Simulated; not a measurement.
Starting structure for F on the 1x1 (110) surface of 3C silicon carbide (cut with top plane C + Si), one in a 2x2 cell, started at the site 'bridge C-Si (span 3.9 Å)'.

Host crystal: 3C silicon carbide, with a band gap (PBE, scalar-relativistic without spin-orbit coupling).

```xyz
49
Lattice="6.1943 0.0000 0.0000 0.0000 8.7600 0.0000 0.0000 0.0000 27.0000" Properties=species:S:1:pos:R:3 pbc="T T T"
C      0.0000     3.2273     9.6400
C      0.0000     7.6073     9.6400
C      3.0971     3.2273     9.6400
C      3.0971     7.6073     9.6400
Si     1.5486     2.3762     9.8826
Si     1.5486     6.7562     9.8826
Si     4.6457     2.3762     9.8826
Si     4.6457     6.7562     9.8826
C      1.5486     1.0384    11.1621
C      1.5486     5.4184    11.1621
C      4.6457     1.0384    11.1621
C      4.6457     5.4184    11.1621
Si     0.0000    -0.0299    11.1216
Si     0.0000     4.3501    11.1216
Si     3.0971    -0.0299    11.1216
Si     3.0971     4.3501    11.1216
C      0.0000     3.2647    12.7216
C      0.0000     7.6447    12.7216
C      3.0971     3.2647    12.7216
C      3.0971     7.6447    12.7216
Si     1.5486     2.1693    12.7410
Si     1.5486     6.5493    12.7410
Si     4.6457     2.1693    12.7410
Si     4.6457     6.5493    12.7410
C      1.5486     1.0745    14.2783
C      1.5486     5.4545    14.2783
C      4.6457     1.0745    14.2783
C      4.6457     5.4545    14.2783
Si     0.0000    -0.0209    14.2591
Si     0.0000     4.3591    14.2591
Si     3.0971    -0.0209    14.2591
Si     3.0971     4.3591    14.2591
C      0.0000     3.2281    15.8378
C      0.0000     7.6081    15.8378
C      3.0971     3.2281    15.8378
C      3.0971     7.6081    15.8378
Si     1.5486     2.1597    15.8784
Si     1.5486     6.5397    15.8784
Si     4.6457     2.1597    15.8784
Si     4.6457     6.5397    15.8784
C      1.5486     1.0368    17.3600
C      1.5486     5.4168    17.3600
C      4.6457     1.0368    17.3600
C      4.6457     5.4168    17.3600
Si     0.0000     0.1858    17.1174
Si     0.0000     4.5658    17.1174
Si     3.0971     0.1858    17.1174
Si     3.0971     4.5658    17.1174
F      0.7743     2.8013    18.1400
```

Level of theory: PBE (plane waves to 420 eV, PAW).

Model: 49-atom slab, 7.7 Å thick at the start under the adsorbate (thin: gaps and levels are the slab's own), 3x3x1 mesh, Fermi-Dirac 0.01 eV, dipole correction, 24 atoms held, the rest relaxed; no symmetry held; spin-polarised, no spin-orbit, no U, no dispersion correction. Held atoms (counted from 1): 1, 2, 3, 4, 5, 6, 7, 8, 9, 10, 11, 12, 13, 14, 15, 16, 17, 18, 19, 20, 21, 22, 23, 24.

Which atoms move most when this structure relaxes, how far, and what energy is gained?

the energy falls by 2.74 eV. The run ends with a moment of 1.0 μB a cell. At the end it is bonded to Si. In PBE it is, or lies within 0.03 eV of, the lowest of the starts that converged. Moves over a fifth of the largest (Å, atoms counted from 1):

```csv
atom,Δx,Δy,Δz
F49,-0.77,0.75,0.64
Si46,-0.04,-0.16,0.30
```

Path of the relaxation:

```json
[
 {"step": "1", "E − E_final (eV)": "2.736"},
 {"step": "3", "E − E_final (eV)": "1.138"},
 {"step": "4", "E − E_final (eV)": "0.727"},
 {"step": "6", "E − E_final (eV)": "0.240"},
 {"step": "7", "E − E_final (eV)": "0.089"},
 {"step": "9", "E − E_final (eV)": "0.010"},
 {"step": "10", "E − E_final (eV)": "0.002"},
 {"step": "12", "E − E_final (eV)": "0.000"}
]
```
